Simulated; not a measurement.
A structure of Pb-slab on HfS2 (a run towards one local minimum of the spacing) (HfS2 octahedral (1T); facing atoms over hollows or bridges; layers strained to one cell) off equilibrium:

```yaml
crystal:
  lattice:
    - [3.61773, 0.00000, 0.00000]
    - [-1.80887, 3.13305, 0.00000]
    - [0.00000, 0.00000, 32.39100]
  atoms:
    - { symbol: S, position: [0.66667, 0.33333, 0.27785] }
    - { symbol: Hf, position: [0.00000, 0.00000, 0.32262] }
    - { symbol: S, position: [0.33333, 0.66667, 0.36739] }
    - { symbol: Pb, position: [0.00000, 0.00000, 0.45692] }
    - { symbol: Pb, position: [0.66667, 0.33333, 0.54533] }
    - { symbol: Pb, position: [0.33333, 0.66667, 0.63373] }
    - { symbol: Pb, position: [0.00000, 0.00000, 0.72214] }
```

The numbers are results of PBE+D3(BJ) (plane waves to 420 eV, PAW), not measurements. No spin–orbit coupling. Its k-point mesh 15×15×1, Fermi–Dirac width 0.05 eV. A dipole correction is on.

Task: What forces act on the atoms (eV/Å, in the order given)?

Result: 
| atom | Fx | Fy | Fz |
|---|---|---|---|
| S1 | 0.000 | 0.000 | 0.031 |
| Hf2 | 0.000 | 0.000 | -0.477 |
| S3 | 0.000 | 0.000 | 0.377 |
| Pb4 | 0.000 | 0.000 | 0.158 |
| Pb5 | 0.000 | 0.000 | 0.004 |
| Pb6 | 0.000 | 0.000 | -0.034 |
| Pb7 | 0.000 | 0.000 | -0.060 |
